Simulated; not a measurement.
# CdTe, response to strain

Base system: CdTe in the rock salt structure (space group Fm-3m, No. 225; a = 6.0005 Å; relaxed with 0.1 eV smearing). Axes: x, y, z lie along the cube axes.

Strains are applied to the cell and any free atomic positions relax; under biaxial strain the out-of-plane vector relaxes too.

Levels (PAW): PBEsol (420 eV, no SOC); r2SCAN (500 eV, scalar-relativistic without spin-orbit coupling).

Pressures by level, all at the geometries relaxed with PBEsol:

```tsv
case	PBEsol	r2SCAN
base	0.0 GPa	2.4 GPa
biaxial strain +3.35 %, plane normal [001], relaxed out of plane	-2.1 GPa	0.0 GPa
biaxial strain −0.18 %, plane normal [110], relaxed out of plane	0.1 GPa	2.5 GPa
isotropic strain −2.95 %	6.3 GPa	9.5 GPa
isotropic strain −2.30 %	4.6 GPa	7.7 GPa
uniaxial strain ε_yy = +5.32 %	-2.3 GPa	-0.3 GPa
tensor shear ε_xy = +0.38 %	0.0 GPa	2.4 GPa
```

Single points use the geometry relaxed with PBEsol. Their cutoffs differ, which shifts pressures a little. No phonon test of stability was made. The final runs are not spin-polarised. This is not the structure that CdTe has at room temperature and ambient pressure.
